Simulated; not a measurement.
```xyz
6
Lattice="-1.9424 4.3659 2.9561 1.9424 -4.3659 2.9561 1.9424 4.3659 -2.9561" Properties=species:S:1:pos:R:3 pbc="T T T"
S      0.6428     3.5053     2.9561
S      1.2995    -0.8606     2.9561
S      0.6428     5.2265     0.0000
S      1.2995     0.8606     0.0000
Be     0.0000     0.0000     4.4341
Be     0.0000     0.0000     1.4780
```

No spin polarisation.

All numbers come from r2SCAN, PAW, 500 eV (no spin-orbit coupling). k-mesh 10×10×10 (Γ-centred); smearing 0.05 eV (Fermi–Dirac).

**Question.** Predict the space group.

**Answer.** Ibam (No. 72).

**Question.** Predict the gap character.

**Answer.** Indirect, T → X–F₀ (25 % along).

Whether these cells are dynamically stable was not tested. The cell was made from SiS2 by this change: Si → Be; the result is a hypothetical phase, not in the database extracts checked. BeS2 changed shape or symmetry markedly on relaxing and may have left the parent's structure type. No dispersion term is included, though the crystal is made of layers, chains or molecules, so its spacings can come out too wide.
